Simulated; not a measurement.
A structure of (Zr,Ce)O2 alloy cell Ce7ZrO16 (monoclinic (baddeleyite) start) off equilibrium:

```xyz
24
Lattice="10.8689 -0.0377 -0.7762 -0.0167 5.4504 0.0201 0.2983 0.0203 5.4413" Properties=species:S:1:pos:R:3 pbc="T T T"
Ce     1.5758     2.7270     3.9845
Zr     7.0775     2.6373     3.5232
Ce     4.1669     2.7336     1.1076
Ce     9.5590     2.6766     0.6545
Ce     4.3132     5.4782     3.8253
Ce     9.7017     5.3940     3.4018
Ce     1.4425    -0.0061     1.2547
Ce     6.8747    -0.0129     0.8717
O      0.3402     1.3666     5.4015
O      5.8471     1.5978     4.9162
O      5.2559     4.3090    -0.0973
O     10.7572     4.0350    -0.7576
O      5.7050     3.9716     2.6048
O     11.0482     4.0344     1.9519
O      0.0855     1.3379     2.6842
O      5.5837     1.3018     2.2604
O      2.9108     4.0883     5.2483
O      8.2529     3.9506     4.7446
O      2.7918     1.3429    -0.1603
O      8.1995     1.2491    -0.5654
O      2.8381     1.3855     2.5632
O      8.2268     1.4109     2.2247
O      2.9237     4.1140     2.5236
O      8.3276     4.0725     2.0563
```

Calculation: PBE (plane waves to 420 eV, PAW). Spin–orbit coupling is left out; the runs are not spin-polarised; cerium has no Hubbard term. Its k-point mesh 2×4×4, Fermi–Dirac width 0.01 eV.

Q: What forces act on the atoms (eV/Å, in the order given), and what is the pressure?

A: 
```tsv
atom	Fx	Fy	Fz
Ce1	0.058	-0.011	0.006
Zr2	-0.073	-0.010	0.020
Ce3	-0.011	0.074	0.017
Ce4	-0.016	0.019	-0.001
Ce5	-0.017	0.029	0.078
Ce6	-0.009	0.002	0.006
Ce7	0.025	0.000	0.008
Ce8	-0.135	-0.012	0.017
O9	-0.016	0.008	0.018
O10	0.122	0.080	-0.150
O11	0.048	0.011	-0.032
O12	0.025	0.029	0.006
O13	0.161	-0.191	0.014
O14	-0.007	-0.011	-0.008
O15	0.018	0.004	0.010
O16	0.016	0.020	0.067
O17	-0.013	-0.028	-0.007
O18	-0.033	-0.161	-0.145
O19	-0.042	-0.008	0.006
O20	0.007	-0.003	-0.040
O21	0.011	-0.010	-0.028
O22	-0.103	0.173	0.159
O23	-0.033	0.009	-0.024
O24	0.017	-0.013	0.003
```

Pressure: -0.99 GPa.
